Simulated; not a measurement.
## MgS: response to strain

The parent structure is MgS in the rock salt structure (space group Fm-3m, No. 225; a = 5.2051 Å). Axes: x, y, z lie along the cube axes.

Strains are applied to the cell and any free atomic positions relax; under biaxial strain the out-of-plane vector relaxes too; under stress the whole cell relaxes.

The values are results of an electronic-structure code, r2SCAN, PAW, cutoff 500 eV, without spin-orbit coupling, earlier PAW set, not measurements.

Notes on the quantities. pressure: mean of the normal stresses, compression positive; energy relative to the base: free energy F.

```csv
case,pressure,band gap,space group,energy relative to the base
base,0.0 kbar,3.47 eV,Fm-3m (No. 225),0 meV/atom
"biaxial strain −4.72 %, plane normal [001], relaxed out of plane",72.8 kbar,3.33 eV,I4/mmm (No. 139),+51 meV/atom
"biaxial strain −4.53 %, plane normal [001], relaxed out of plane",69.0 kbar,3.33 eV,I4/mmm (No. 139),+46 meV/atom
"biaxial strain −2.20 %, plane normal [001], relaxed out of plane",(withheld),3.38 eV,I4/mmm (No. 139),+9.9 meV/atom
"biaxial strain +3.66 %, plane normal [001], relaxed out of plane",(withheld),3.13 eV,I4/mmm (No. 139),(withheld)
isotropic strain +2.22 %,-46.0 kbar,3.32 eV,Fm-3m (No. 225),+18 meV/atom
uniaxial strain ε_yy = −1.25 %,10.6 kbar,3.43 eV,I4/mmm (No. 139),(withheld)
tensor shear ε_xz = +0.49 %,0.0 kbar,3.42 eV,Immm (No. 71),+0.3 meV/atom
"uniaxial stress, 8 GPa tension along z",–,3.01 eV,I4/mmm (No. 139),+69 meV/atom
tensor shear ε_xy = +2.92 %,0.7 kbar,3.03 eV,Immm (No. 71),+11 meV/atom
```

Task: What belongs in the blanks?

Result: 
- biaxial strain −2.20 %, plane normal [001], relaxed out of plane, pressure: 28.8 kbar
- biaxial strain +3.66 %, plane normal [001], relaxed out of plane, pressure: -32.7 kbar
- biaxial strain +3.66 %, plane normal [001], relaxed out of plane, energy relative to the base: +22 meV/atom
- uniaxial strain ε_yy = −1.25 %, energy relative to the base: +1.4 meV/atom

Beyond what the load breaks, stability against distortions was not tested.
